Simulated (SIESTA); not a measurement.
Worked example: self-consistent single point of KCl (I4mm, 2 atoms in the cell) in SIESTA.

Computed with GGA PBE, numerical atomic orbitals TZP, PseudoDojo PBE stringent norm-conserving potentials (rewritten from UPF to PSML) in SIESTA.

```
CELL_PARAMETERS angstrom
      0.00000     3.13557     3.13557
      3.13557     0.00000     3.13557
      3.13557     3.13557     0.00000
ATOMIC_POSITIONS crystal
  K  0.00797 0.00797 0.99203
  Cl 0.50000 0.50000 0.50000
```

Reference input (self-consistent single point, DFT, GGA PBE, numerical atomic orbitals TZP, PseudoDojo PBE standard norm-conserving potentials (rewritten from UPF to PSML)): XC.functional = GGA; XC.authors = PBE; potentials = PseudoDojo PBE standard; PAO.BasisSize = TZP; PAO.EnergyShift = 0.01 Ry; MeshCutoff = 350 Ry; kgrid.MonkhorstPack = 4 4 4; OccupationFunction = FD; ElectronicTemperature = 20 meV; MaxSCFIterations = 150; SCF.Mixer.Method = Pulay; SCF.Mixer.Weight = 0.2. This run's input differs from it in these lines:

```diff
@@ -1,2 +1,2 @@
-# files in the folder: K.psml Cl.psml (PseudoDojo PBE standard)
+# files in the folder: K.psml Cl.psml (PseudoDojo PBE stringent)
 SystemName  KCl
@@ -26,3 +26,3 @@
 PAO.EnergyShift              0.01 Ry
-MeshCutoff                   350 Ry
+MeshCutoff                   525 Ry
 %block kgrid.MonkhorstPack
```

The program printed (abridged):

```
        iscf     Eharris(eV)        E_KS(eV)     FreeEng(eV)     dDmax    Ef(eV) dHmax(eV)
   scf:    1    -1269.037479    -1266.713253    -1266.713253  1.421612 -5.973256  2.399655
   scf:    2    -1266.872733    -1266.797219    -1266.797219  0.041547 -6.452973  1.697250
   scf:    3    -1266.891115    -1266.854579    -1266.854579  0.072812 -3.893486  0.446645
   scf:    4    -1266.860825    -1266.858179    -1266.858179  0.054354 -4.293765  0.053656
   scf:    5    -1266.856855    -1266.857580    -1266.857580  0.013955 -4.379059  0.151632
   scf:    6    -1266.858706    -1266.858251    -1266.858251  0.013320 -4.248096  0.003164
   scf:    7    -1266.858251    -1266.858251    -1266.858251  0.000398 -4.243376  0.002457
   scf:    8    -1266.858251    -1266.858251    -1266.858251  0.000219 -4.246187  0.000991
   scf:    9    -1266.858251    -1266.858251    -1266.858251  0.000060 -4.245430  0.000023
SCF Convergence by DM+H criterion
max |DM_out - DM_in|         :     0.0000603357
max |H_out - H_in|      (eV) :     0.0000233948
SCF cycle converged after 9 iterations

Using DM_out to compute the final energy and forces

siesta: E_KS(eV) =            -1266.8583

siesta: E_KS - E_eggbox =     -1266.8583

siesta: Atomic forces (eV/Ang):
     1    0.000000    0.000000   -0.093247
     2   -0.000000   -0.000000    0.092431
   Tot   -0.000000   -0.000000   -0.000816
   Max    0.093247
   Res    0.053601    sqrt( Sum f_i^2 / 3N )
   Max    0.093247    constrained

Stress tensor Voigt[x,y,z,yz,xz,xy] (kbar):      -13.84      -13.84      -14.63       -0.00       -0.00       -0.00
(Free)E + p*V (eV/cell)    -1266.3155
Target enthalpy (eV/cell)    -1266.8583

siesta: Program's energy decomposition (eV):
siesta: FreeEng =     -1266.858251

   [... lines left out ...]
siesta:    -0.008640   -0.000003   -0.000003
siesta:    -0.000003   -0.008640   -0.000003
siesta:    -0.000003   -0.000003   -0.009131

siesta: Cell volume =         61.656294 Ang**3

siesta: Pressure (static):
siesta:                Solid            Molecule  Units
siesta:           0.00009588          0.00007901  Ry/Bohr**3
siesta:           0.00880337          0.00725468  eV/Ang**3
siesta:          14.10456066         11.62327553  kBar
```

The run converged in 9 iterations. Against the reference run the pressure hardly changes (1.39 to 1.41 GPa), the largest force hardly changes (0.094 to 0.093 eV/Å) and the gap on the mesh stays at 5.081 eV. This is a weak test of either setting. The ion energies of the two runs agree to every printed digit, so the standard and stringent potentials of K and Cl are in effect the same. SIESTA also rounds the real-space mesh up: the cutoffs really used were 486 Ry (48 points along each axis) in the reference and 527 Ry (50 points) here.

The starting cell has typed, rounded lattice constants, without a prior relaxation at this level. Its lattice was rescaled by up to half a per cent. One atom was moved a little off its site on purpose. Values carry the incompleteness of an atom-centred basis. The basis of the alkali or alkaline-earth atoms may lack their empty d shell, which can raise the gap.
